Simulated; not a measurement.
## Effect of uniaxial strain ε_xx = −0.92 % on TiC

Start from TiC in the rock salt structure (space group Fm-3m, No. 225; a = 4.333 Å; relaxed with 0.1 eV smearing). Axes: x, y, z lie along the cube axes.

It is then changed as follows: uniaxial strain ε_xx = −0.92 %, all other strain components held at zero, atoms relaxed at fixed cell.

Level of theory: PBE (plane waves to 420 eV, PAW, no spin-orbit coupling), earlier PAW set. Γ-centred 23×23×23 mesh, Fermi–Dirac width 0.1 eV.

The volume per atom decreases by 0.094 Å³ to 10.07 Å³ and the space group changes from Fm-3m (No. 225) to I4/mmm (No. 139). The shortest interatomic distance drops by 0.020 Å, from 2.166 Å to 2.146 Å and the energy goes up by 1.4 meV/atom. The pressure (mean of the normal stresses, compression positive) goes from zero to 2.4 GPa and the band gap stays zero. The stress (xx, yy, zz, yz, xz, xy; compression positive) amounts to (4.9, 1.1, 1.1, 0.0, 0.0, 0.0) GPa.

Stability against distortions was not tested. The final runs are not spin-polarised.

The program is an electronic-structure code.
